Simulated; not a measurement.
An input (r2SCAN, PAW, cutoff 500 eV, spin-orbit coupling left out):

Input:
```yaml
crystal:
  lattice:
    - [4.3668364097, 0, 0]
    - [2.1834182048, 3.781791265, 0]
    - [2.1834182048, -1.2605970883, 3.706019589]
  atoms:
    - { symbol: Si, position: [0, 0, 0] }
    - { symbol: Mg, position: [0.5, 0.25, 0.75] }
    - { symbol: Mg, position: [0.5, 0.75, 0.25] }
basis: { ecutwfc: 500, ecutrho_ratio: 4, xc_grid: 4, fft_grid_basis: typed }
kpoints: { mp_grid: { grid: [9, 9, 9] } }
hamiltonian:
  xc: r2scan
  dispersion: none
  pseudopotentials: { kind: paw }
scf: { occupations: { method: fermi_dirac, width: 0.05 } }
relax: { f_tol: 0.005, max_steps: 50, cell: { stress_tol: 0.01, fix: [a, b, gamma] } }
output: { forces: true, stress: true }
checkpoint: { write: state.ck, write_every: 1000 }
```

**Question.** Which symmetry and how many k-points will the program report, and about how many plane waves at Γ?

**Answer.** Space group R-3m (ITA 166) with 12 operations, k-points 85 of 729, and 1525 plane waves at Γ.

**Question.** And the final pressure?

**Answer.** 2.67 GPa (compression positive).

The cells carry an imposed strain or load. Stability against distortions was not tested. The cell was made from Mg2Si (space group Fm-3m, No. 225) by this change: biaxial strain −2.56 %, plane normal [111], relaxed out of plane.
